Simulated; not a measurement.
Take VO₂ in the rutile structure (space group P4_2/mnm, No. 136; a = 4.540 Å, c = 2.830 Å; ferromagnetic) as the base.

Structures relaxed with r2SCAN, PAW, 500 eV (spin-orbit coupling left out).

Base:

Simulated powder pattern, Co Kα, λ = 1.79026 Å (kinematic, ideal powder, no thermal factors, no anomalous dispersion; the 14 strongest lines at most, above 2 %, up to 2θ = 90°):

```csv
2θ (°),I/Imax (%),hkl
32.38,100,(110)
43.76,47,(101)
46.45,7.1,(200)
49.87,16,(111)
52.32,5.3,(210)
65.72,54,(211)
67.78,18,(220)
77.14,9.4,(310)
78.48,7.2,(002)
84.24,21,(301)
87.46,10,(112)
```

Perturbation: full substitution V → Si; the structure is relaxed again.

After the change:

Simulated powder pattern, Co Kα, λ = 1.79026 Å (kinematic, ideal powder, no thermal factors, no anomalous dispersion; the 14 strongest lines at most, above 2 %, up to 2θ = 90°):

| 2θ (°) | I/Imax (%) | hkl |
|---|---|---|
| 35.21 | 100 | (110) |
| 46.88 | 24 | (101) |
| 53.70 | 40 | (111) |
| 57.14 | 15 | (210) |
| 71.48 | 59 | (211) |
| 74.45 | 20 | (220) |
| 84.26 | 11 | (002) |
| 85.12 | 6.8 | (310) |

The indices refer to each structure's own conventional cell; one index is shown for lines that coincide.

The magnetic state is the one reached from the starting moments; the real material's order can differ, and small cells can't hold many antiferromagnetic ones. Whether these cells are dynamically stable was not tested. No Hubbard U is applied, and correlation can decide whether such a compound is a metal.
